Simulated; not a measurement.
**Ge: Ge → Si**

Take Ge in the diamond structure (space group Fd-3m, No. 227; a = 5.7622 Å) as the base.

Perturbation: every Ge is replaced by Si, then cell and atoms are relaxed.

The values are results of PBE, no spin-orbit coupling, earlier PAW set, not measurements. k-mesh 10×10×10 (Γ-centred); smearing 0.05 eV (Fermi–Dirac), for the changed cell.

| quantity | base | changed | shift |
|---|---|---|---|
| density | 5.04 g/cm³ | 2.28 g/cm³ | -2.76 g/cm³ |
| lattice parameter a | 5.762 Å | 5.470 Å | -0.292 Å |
| shortest interatomic distance | 2.495 Å | 2.369 Å | -0.1266 Å |
| band gap | zero | 0.61 eV | – |
| gap character | absent | indirect, Γ → Γ–X (87 % along) | – |
| electron mass (principal values) | – | 0.20, 0.20, 0.94 mₑ (off the special points) | – |
| hole mass (degenerate bands, along [100]) | – | 0.16, 0.27, 0.27 mₑ (at Γ) | – |

Effective masses come from finite differences of ±0.01 Å⁻¹. Whether these cells are dynamically stable was not tested. The zero or small gap of Ge can change with the level of theory.
